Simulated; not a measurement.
A computed series for CsSnBr3: response to strain

The reference is CsSnBr₃ in the cubic perovskite structure (space group Pm-3m, No. 221; a = 5.896 Å). Axes: x, y, z lie along the cube axes.

Strains are applied to the cell and any free atomic positions relax; under biaxial strain the out-of-plane vector relaxes too; under stress the whole cell relaxes.

Level of theory: DFT with PBE, PAW potentials and a 420 eV plane-wave cutoff, no SOC, earlier PAW set.

Candidates:
(a) biaxial strain +1.87 %, plane normal [110], relaxed out of plane
(b) uniaxial stress, 2 GPa compression along x
(c) isotropic strain −4.54 %
(d) tensor shear ε_yz = +3.89 %

Notes on the quantities. energy relative to the base: free energy F.

Problem. Order them by energy relative to the base, lowest first.

Solution. (a) biaxial strain +1.87 %, plane normal [110], relaxed out of plane (+2.7 meV/atom), (d) tensor shear ε_yz = +3.89 % (+4.0 meV/atom), (b) uniaxial stress, 2 GPa compression along x (+9.3 meV/atom), (c) isotropic strain −4.54 % (+54 meV/atom)

The mesh was chosen for an insulator and is coarse for the gapless case. Beyond what the load breaks, stability against distortions was not tested. The final runs are not spin-polarised. Many cubic perovskites are stable only at high temperature; tilts and polar distortions were not tested.
